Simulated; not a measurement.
**TlCl: pressure series**

Base system: TlCl in the CsCl type structure (space group Pm-3m, No. 221).

```yaml
crystal:
  lattice:
    - [3.90007, 0.00000, 0.00000]
    - [0.00000, 3.90007, 0.00000]
    - [0.00000, 0.00000, 3.90007]
  atoms:
    - { symbol: Tl, position: [0.00000, 0.00000, 0.00000] }
    - { symbol: Cl, position: [0.50000, 0.50000, 0.50000] }
```

Cell and atoms are relaxed at each pressure.

The values are results of PBE, without spin-orbit coupling, not measurements.

```tsv
P (GPa)	V (Å³/atom)
-1.99	33.555
-1.00	31.223
0.90	28.580
2.10	27.436
4.50	25.738
8.99	23.618
14.99	21.773
22.50	20.201
30.00	19.057
```

Problem. Fit a third-order Birch–Murnaghan equation of state.

Solution. Least squares on P(V) = (3B₀/2)[(V₀/V)^(7/3) − (V₀/V)^(5/3)]·[1 + (3/4)(B₀′ − 4)((V₀/V)^(2/3) − 1)] gives V₀ = 29.67 Å³/atom, B₀ = 22 GPa and B₀′ = 5.0.

Between the base and pressure 2.1 GPa the gap moves from 2.20 eV to 2.01 eV, a mean slope of -92 meV/GPa.

With Tl present, leaving out spin-orbit coupling can change the band edges. Load acts through the strain it causes; cell and atoms are relaxed under it. No phonon test of stability was made. No other phases were tried under pressure.
